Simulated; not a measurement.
Defect migration in Be2C (Fm-3m): interstitial H, charge state +1. These are PBE, PAW (plane waves to 420 eV) values and carry that method's errors.

Cell of 96 host sites held at the relaxed PBE lattice; a 2×2×2 k-point mesh shifted by half a step; Fermi-Dirac width 0.01 eV, spin-restricted; finite-size errors left in. Energies are static. The charge state is imposed; whether it is stable for some Fermi level was not computed. Sites that were not tried may lie lower.

Relaxed starting cell (atoms counted from 1):

```xyz
97
Lattice="8.6568 0.0000 0.0000 0.0000 8.6568 0.0000 0.0000 0.0000 8.6568" Properties=species:S:1:pos:R:3 pbc="T T T"
Be     1.1843     1.1915     3.2046
Be     1.0824     1.0896     7.5629
Be     1.0821     5.3936     3.2451
Be     1.0837     5.4187     7.5694
Be     5.3864     1.0893     3.2451
Be     5.4115     1.0909     7.5694
Be     5.4069     5.4140     3.2373
Be     5.4114     5.4186     7.5695
Be     1.0821     3.2797     3.2450
Be     1.0837     3.2546     7.5694
Be     1.1841     7.4819     3.2048
Be     1.0823     7.5837     7.5630
Be     5.4069     3.2591     3.2372
Be     5.4115     3.2545     7.5695
Be     5.3864     7.5838     3.2450
Be     5.4115     7.5823     7.5694
C      0.0010     0.0083    -0.0075
C      0.0009     0.0081     4.3698
C      0.0010     4.3367    -0.0054
C      0.0010     4.3366     4.3253
C      4.3294     0.0082    -0.0054
C      4.3294     0.0082     4.3253
C      4.3294     4.3366    -0.0031
C      4.3294     4.3365     4.3201
Be     1.0844     3.2578     1.0725
Be     1.0824     3.2618     5.4103
Be     1.0806     7.5854     1.0603
Be     1.1084     7.5576     5.4050
Be     5.4122     3.2538     1.0754
Be     5.4078     3.2581     5.4052
Be     5.4082     7.5816     1.0725
Be     5.4042     7.5836     5.4102
Be     1.0806     1.0878     1.0602
Be     1.1083     1.1155     5.4049
Be     1.0844     5.4155     1.0724
Be     1.0824     5.4114     5.4102
Be     5.4082     1.0916     1.0724
Be     5.4042     1.0895     5.4102
Be     5.4122     5.4194     1.0754
Be     5.4079     5.4150     5.4053
C      0.0010     2.1709     2.1724
C      0.0010     2.1689     6.4776
C      0.0010     6.5023     2.1724
C      0.0010     6.5044     6.4776
C      4.3294     2.1698     2.1597
C      4.3294     2.1712     6.4863
C      4.3294     6.5034     2.1598
C      4.3294     6.5020     6.4864
Be     3.2506     1.0916     1.0724
Be     3.2546     1.0896     5.4102
Be     3.2466     5.4194     1.0755
Be     3.2510     5.4150     5.4053
Be     7.5783     1.0878     1.0603
Be     7.5505     1.1155     5.4049
Be     7.5744     5.4155     1.0724
Be     7.5765     5.4114     5.4103
Be     3.2466     3.2538     1.0754
Be     3.2510     3.2581     5.4052
Be     3.2506     7.5816     1.0725
Be     3.2546     7.5836     5.4102
Be     7.5744     3.2578     1.0725
Be     7.5764     3.2618     5.4103
Be     7.5782     7.5854     1.0603
Be     7.5504     7.5576     5.4051
C      2.1637     0.0082     2.1724
C      2.1617     0.0082     6.4776
C      2.1626     4.3366     2.1598
C      2.1640     4.3366     6.4863
C      6.4951     0.0082     2.1724
C      6.4972     0.0082     6.4776
C      6.4962     4.3366     2.1598
C      6.4948     4.3366     6.4864
Be     3.2520     3.2591     3.2372
Be     3.2473     3.2545     7.5695
Be     3.2724     7.5838     3.2450
Be     3.2474     7.5823     7.5694
Be     7.5767     3.2796     3.2450
Be     7.5751     3.2546     7.5694
Be     7.4748     7.4819     3.2048
Be     7.5765     7.5837     7.5630
Be     3.2725     1.0893     3.2450
Be     3.2474     1.0909     7.5694
Be     3.2520     5.4140     3.2373
Be     3.2474     5.4186     7.5695
Be     7.4746     1.1914     3.2046
Be     7.5765     1.0896     7.5630
Be     7.5767     5.3936     3.2450
Be     7.5751     5.4187     7.5694
C      2.1614     2.1686    -0.0045
C      2.1734     2.1806     4.3222
C      2.1614     6.5046    -0.0044
C      2.1734     6.4926     4.3222
C      6.4974     2.1686    -0.0045
C      6.4854     2.1806     4.3222
C      6.4974     6.5046    -0.0044
C      6.4854     6.4926     4.3223
H      0.0008     0.0085     3.2521
```
Cell charge +1.

End state 1 differs by these moves (Å; atoms that move under 0.08 Å are left out):

```json
[
 {"atom": "1", "element": "Be", "Δx": "-0.07", "Δy": "0.00", "Δz": "-0.07"},
 {"atom": "11", "element": "Be", "Δx": "-0.07", "Δy": "0.00", "Δz": "-0.07"},
 {"atom": "28", "element": "Be", "Δx": "0.01", "Δy": "-0.08", "Δz": "0.10"},
 {"atom": "34", "element": "Be", "Δx": "0.01", "Δy": "0.08", "Δz": "0.10"},
 {"atom": "79", "element": "Be", "Δx": "0.10", "Δy": "0.08", "Δz": "0.01"},
 {"atom": "85", "element": "Be", "Δx": "0.10", "Δy": "-0.08", "Δz": "0.01"},
 {"atom": "97", "element": "H", "Δx": "1.07", "Δy": "0.00", "Δz": "1.07"}
]
```

Question: What is the computed forward and backward barriers to end state 1 (PBE, PAW)?

Answer: forward 0.32 eV, backward 0.32 eV; at the saddle point atom 97 has neighbours 2 Be at 1.51, 2 Be at 2.13, 2 Be at 2.15; C at 1.09, C at 2.09 Å. The program found a first-order saddle point.
